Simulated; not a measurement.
Consider a (0001) superlattice of 7 layers of MgO and 5 of ZnO (both in the wurtzite type), in-plane lattice that of GaN; the cell holds Mg7O12Zn5 (MgO held in this type, which need not be the stable form). Offsets are the edge of ZnO less that of MgO.

Levels used, each named beside its values: PBE (plane waves to 420 eV, PAW); HSE06 (plane waves to 420 eV, PAW). Geometries and values that name no level are of the first. Scalar-relativistic, without spin–orbit coupling; PBE gaps are too small against experiment. Its k-point mesh 9×9×1, Fermi–Dirac width 0.01 eV. HSE06 ran on meshes of its own (9×9×4); its edges and gaps are taken over the mesh and over extra points off it, mostly where PBE has its edges.

Q: Predict its period, gap and band alignment.

A: 
| Item | Result |
|---|---|
| period | 31.94 Å |
| in-plane lattice vector | 3.218 Å |
| strain of bulk ZnO held on this lattice, in plane and along the normal | -1.87 %, then +1.69 % |
| PBE gap of the superlattice over the mesh and listed points off it | 1.13 eV |
| slope of the mean potential energy in MgO | +2.1 MV/cm × e |
| slope of the mean potential energy in ZnO | -2.5 MV/cm × e |
| valence offset, ZnO less MgO (PBE) | +1.26 eV |
| valence offset, ZnO less MgO (HSE06 edges on the PBE line-up) | +1.23 eV |
| conduction offset, ZnO less MgO (HSE06 edges on the PBE line-up) | -1.73 eV |
| alignment (HSE06 edges on the PBE line-up) | type I (straddling) |
